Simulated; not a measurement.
Start of a relaxation of (GaP)4/(AlAs)4 wurtzite (10-10) superlattice on AlAs (GaP and AlAs held in this type, which need not be the stable form):

```xyz
32
Lattice="4.0421 0.0000 0.0000 0.0000 6.6429 0.0000 0.0000 0.0000 27.0662" Properties=species:S:1:pos:R:3 pbc="T T T"
Ga     0.0000     0.0000     0.0000
P      0.0000     2.4977     0.0000
Ga     2.0210     3.3215     1.0889
P      2.0210     5.8192     1.0889
Ga     2.0210     0.0000     3.2667
P      2.0210     2.4977     3.2667
Ga     0.0000     3.3215     4.3556
P      0.0000     5.8192     4.3556
Ga     0.0000     0.0000     6.5334
P      0.0000     2.4977     6.5334
Ga     2.0210     3.3215     7.6223
P      2.0210     5.8192     7.6223
Ga     2.0210     0.0000     9.8001
P      2.0210     2.4977     9.8001
Ga     0.0000     3.3215    10.8890
P      0.0000     5.8192    10.8890
Al     0.0000     0.0000    13.1445
As     0.0000     2.4977    13.1445
Al     2.0210     3.3215    14.3112
As     2.0210     5.8192    14.3112
Al     2.0210     0.0000    16.6444
As     2.0210     2.4977    16.6444
Al     0.0000     3.3215    17.8110
As     0.0000     5.8192    17.8110
Al     0.0000     0.0000    20.1442
As     0.0000     2.4977    20.1442
Al     2.0210     3.3215    21.3109
As     2.0210     5.8192    21.3109
Al     2.0210     0.0000    23.6441
As     2.0210     2.4977    23.6441
Al     0.0000     3.3215    24.8107
As     0.0000     5.8192    24.8107
```

The numbers are results of PBE (plane waves to 420 eV, PAW), not measurements. Scalar-relativistic, without spin–orbit coupling. Its k-point mesh 6×4×1, Fermi–Dirac width 0.01 eV.

Held fixed: cell quantities a, b, angles; free forces relaxed under 0.02 eV/Å.

What does it relax into, and how much energy is released?

The energy falls by 0.165 eV, and the end has space group Pmc2_1, which the start had and the run cannot lower.

```xyz
32
Lattice="4.0421 0.0000 0.0000 0.0000 6.6429 0.0000 0.0000 0.0000 27.1859" Properties=species:S:1:pos:R:3 pbc="T T T"
Ga     0.0000     0.0538    -0.0076
P      0.0000     2.5078    -0.0071
Ga     2.0210     3.3664     1.0599
P      2.0210     5.8335     1.0401
Ga     2.0210     0.0437     3.2738
P      2.0210     2.5165     3.2993
Ga     0.0000     3.3669     4.3639
P      0.0000     5.8366     4.3364
Ga     0.0000     0.0455     6.5733
P      0.0000     2.5151     6.6008
Ga     2.0210     3.3651     7.6634
P      2.0210     5.8380     7.6379
Ga     2.0210     0.0450     9.8773
P      2.0210     2.5120     9.8970
Ga     0.0000     3.3753    10.9448
P      0.0000     5.8293    10.9443
Al     0.0000    -0.0357    13.2000
As     0.0000     2.4644    13.2577
Al     2.0210     3.2991    14.4161
As     2.0210     5.7874    14.3788
Al     2.0210    -0.0259    16.7161
As     2.0210     2.4610    16.7456
Al     0.0000     3.2952    17.9085
As     0.0000     5.7828    17.8815
Al     0.0000    -0.0263    20.2146
As     0.0000     2.4613    20.2416
Al     2.0210     3.2955    21.4070
As     2.0210     5.7824    21.3775
Al     2.0210    -0.0223    23.7070
As     2.0210     2.4660    23.7443
Al     0.0000     3.2858    24.9231
As     0.0000     5.7859    24.8654
```
